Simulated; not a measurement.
Amorphous cells of 8 compositions: the gap between the highest filled and lowest empty level at the zone centre, by PBE and by a single point of r2SCAN on the same geometry (PBE, scalar-relativistic without spin-orbit coupling (plane waves to 420 eV, PAW); r2SCAN at 500 eV). The networks come from melt-quench runs on the CHGNet potential at compositions and starting densities chosen by hand, with anions pushed apart in the CHGNet dynamics, and DFT then relaxed them. The cells are small and were quenched far faster than real films, so single cells scatter. Defect or tail levels can set these gaps. The rows are the first to finish with both values and no moments.

```csv
cell,PBE gap x (eV),r2SCAN gap y (eV)
"A (Si45N60, 2.89 g/cm3)",1.23,1.58
"B (Si30N44Ti3, 2.95 g/cm3)",1.66,1.91
"C (Si30N41Ga, 3.04 g/cm3)",1.83,2.15
"D (Si30N41Al, 2.96 g/cm3)",2.07,2.45
"E (Si30N45Ta3, 3.78 g/cm3)",2.09,2.43
"F (Si30N41B, 2.92 g/cm3)",2.28,withheld
"G (Si30N41Li3, 2.81 g/cm3)",2.34,2.72
"H (Si30N42Ca3, 2.96 g/cm3)",2.75,3.19
```

Problem. Fit a straight line through the 7 full rows and predict the withheld value for F (Si30N41B, 2.92 g/cm3).

Solution. Means: x = 1.996, y = 2.347. Slope = Σ(Δx Δy) / Σ(Δx²) = 1.546 / 1.428 = 1.08; the r.m.s. residual is 0.040. Prediction: 2.347 + 1.08 × (2.28 − 1.996) = 2.65. The run gave 2.68, 0.03 above the line.
